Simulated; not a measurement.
The parent structure is GaN in the zinc blende structure (space group F-43m, No. 216; a = 4.549 Å). Axes: x, y, z lie along the cube axes.

Computed with DFT with PBE, PAW potentials and a 420 eV plane-wave cutoff, no spin-orbit coupling.

Strains are applied to the cell and any free atomic positions relax.

One change was made to it. Results:

| quantity | base | after |
|---|---|---|
| band gap | 1.54 eV | 1.44 eV |
| shortest interatomic distance | 1.970 Å | 1.961 Å |
| energy relative to the base (free energy F) | 0 meV/atom | +4.4 meV/atom |
| gap character | direct at Γ | direct at Γ |

Q: What was done to the base?
A) tensor shear ε_xy = +1.71 %
B) tensor shear ε_xy = +2.00 %
C) tensor shear ε_xy = +1.43 %
D) tensor shear ε_xy = +1.14 %
E) tensor shear ε_xy = +0.29 %

A: C, tensor shear ε_xy = +1.43 %. For comparison, the energy relative to the base in the other runs: tensor shear ε_xy = +0.29 % gives +0.2 meV/atom; tensor shear ε_xy = +1.71 % gives +6.3 meV/atom; tensor shear ε_xy = +1.14 % gives +2.8 meV/atom; tensor shear ε_xy = +2.00 % gives +8.5 meV/atom.

Stability against distortions was not tested. This is not the structure that GaN has at room temperature and ambient pressure. k-point labels follow each cell's own Brillouin zone.
